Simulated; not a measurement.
Amorphous In16Zn8O32, 56 atoms at 5.80 g/cm³, one PBE-relaxed geometry, zone centre. Methods: PBE, scalar-relativistic without spin-orbit coupling; r2SCAN, scalar-relativistic without spin-orbit coupling. Plane waves to 420 eV (r2SCAN 500 eV). All rungs ran without spin polarisation.

Preparation: random packing, a CHGNet melt and quench, and a DFT relaxation. O atoms were pushed apart under 1.9 Å during the dynamics, to hinder bonds among them. The hot cell started wider than the set density and was brought back towards it in steps. It is the lowest in DFT energy of 2 quenches. It is a model cell: composition and starting density were chosen by hand, and all elements were melted together. No dispersion term was used. Its density started from a set value of 5.80 and ended at 5.80 g/cm³. Cooling (nominally 170 K/ps over its main leg) ran many orders faster than in experiment, which tends to leave more defects and strain. Values belong to this one cell and scatter from quench to quench. The volume was held where the preparation left it, at a PBE pressure of -1.4 GPa (tension). Stress components on the final sampling reach 2.0 GPa. On a 2×2×2 Γ-centred mesh force components of up to 0.12 eV/Å stay, since the relaxation ran on the zone centre alone.

The relaxation ran on the zone centre alone. At PBE the gap is 0.44 eV on a 2×2×2 Γ-centred mesh, and the spacing at the zone centre alone 0.48 eV.

What zone-centre spacing does r2SCAN give, roughly?

0.87 eV (+0.39 eV against PBE).

The highest filled and the lowest empty state spread over these numbers of atoms (participation numbers): PBE: 10.9 and 50.4; r2SCAN: 5.4 and 51.5.
